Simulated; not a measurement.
**(AlN)10/(GaN)2 wurtzite (0001) superlattice on AlN**

A (0001) superlattice of 10 layers of AlN and 2 of GaN (both in the wurtzite type), in-plane lattice that of AlN; the cell holds Al10N12Ga2.

All values below come from PBE (plane waves to 420 eV, PAW). Spin–orbit coupling is left out; PBE gaps are too small against experiment. Its k-point mesh 9×9×1, Fermi–Dirac width 0.01 eV.

period: 30.42 Å
in-plane lattice vector: 3.130 Å
strain of bulk GaN held on this lattice, in plane and along the normal: -2.73 %, then +1.25 %
PBE gap of the superlattice over the mesh and listed points off it: 2.88 eV

```
CELL_PARAMETERS angstrom
      3.13020     0.00000     0.00000
     -1.56510     2.71083     0.00000
      0.00000     0.00000    30.42360
ATOMIC_POSITIONS crystal
  Al 0.33333 0.66667 0.99906
  N  0.33333 0.66667 0.06193
  Al 0.66667 0.33333 0.08164
  N  0.66667 0.33333 0.14447
  Al 0.33333 0.66667 0.16417
  N  0.33333 0.66667 0.22700
  Al 0.66667 0.33333 0.24670
  N  0.66667 0.33333 0.30953
  Al 0.33333 0.66667 0.32923
  N  0.33333 0.66667 0.39206
  Al 0.66667 0.33333 0.41176
  N  0.66667 0.33333 0.47459
  Al 0.33333 0.66667 0.49429
  N  0.33333 0.66667 0.55712
  Al 0.66667 0.33333 0.57682
  N  0.66667 0.33333 0.63965
  Al 0.33333 0.66667 0.65936
  N  0.33333 0.66667 0.72219
  Al 0.66667 0.33333 0.74182
  N  0.66667 0.33333 0.80464
  Ga 0.33333 0.66667 0.82708
  N  0.33333 0.66667 0.89215
  Ga 0.66667 0.33333 0.91435
  N  0.66667 0.33333 0.97969
```
